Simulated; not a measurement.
A structure of BN 3C slid on a shuffle plane off equilibrium:

```xyz
12
Lattice="2.5631 0.0000 0.0000 -1.2815 2.2197 0.0000 0.0000 2.5896 12.5563" Properties=species:S:1:pos:R:3 pbc="T T T"
B      0.0000     0.0000     0.0000
N      0.0000     0.0000     1.5695
B      0.0000     1.4798     2.0927
N      0.0000     1.4798     3.6623
B      0.0000     2.9596     4.1854
N      0.0000     2.9596     5.7550
B      0.0000     0.0000     6.2782
N      0.0000     0.0000     7.8477
B      0.0000     1.4798     8.3709
N      0.0000     1.4798     9.9404
B      0.0000     2.9596    10.4636
N      0.0000     5.5492    12.0331
```

Computed with PBE (plane waves to 420 eV, PAW). No spin–orbit coupling. Its k-point mesh 9×9×2, Fermi–Dirac width 0.01 eV.

Problem. What forces act on the atoms (eV/Å, in the order given)?

Solution. 
| atom | Fx | Fy | Fz |
|---|---|---|---|
| B1 | 0.000 | -0.555 | 0.213 |
| N2 | 0.000 | -0.091 | 0.485 |
| B3 | 0.000 | 0.006 | -0.187 |
| N4 | 0.000 | -0.009 | 0.200 |
| B5 | 0.000 | 0.002 | -0.192 |
| N6 | 0.000 | 0.004 | 0.193 |
| B7 | 0.000 | 0.013 | -0.195 |
| N8 | 0.000 | 0.021 | 0.185 |
| B9 | 0.000 | 0.332 | -0.619 |
| N10 | 0.000 | 1.187 | -2.126 |
| B11 | 0.000 | 0.753 | -1.431 |
| N12 | 0.000 | -1.664 | 3.474 |
